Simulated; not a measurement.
A structure of Ru 3C with intrinsic stacking, 8 layers (in a parent form that need not be the stable one) off equilibrium:

```
CELL_PARAMETERS angstrom
      2.69534     0.00000     0.00000
     -1.34767     2.33423     0.00000
      0.00000     0.00000    17.60590
ATOMIC_POSITIONS crystal
  Ru 0.00000 0.00000 0.00000
  Ru 0.33333 0.66667 0.12500
  Ru 0.66667 0.33333 0.25000
  Ru 0.00000 0.00000 0.37500
  Ru 0.33333 0.66667 0.50000
  Ru 0.66667 0.33333 0.62500
  Ru 0.00000 0.00000 0.75000
  Ru 0.33333 0.66667 0.87500
```

Calculation: PBE (plane waves to 420 eV, PAW). Spin–orbit coupling is left out; the runs are not spin-polarised. Its k-point mesh 27×27×6, Fermi–Dirac width 0.1 eV.

**Question.** What forces act on the atoms (eV/Å, in the order given), and what is the pressure?

**Answer.** 
| atom | Fx | Fy | Fz |
|---|---|---|---|
| Ru1 | 0.000 | 0.000 | -0.419 |
| Ru2 | 0.000 | 0.000 | -0.338 |
| Ru3 | 0.000 | 0.000 | 0.110 |
| Ru4 | 0.000 | 0.000 | -0.022 |
| Ru5 | 0.000 | 0.000 | 0.022 |
| Ru6 | 0.000 | 0.000 | -0.110 |
| Ru7 | 0.000 | 0.000 | 0.338 |
| Ru8 | 0.000 | 0.000 | 0.419 |

Pressure: -0.34 GPa.
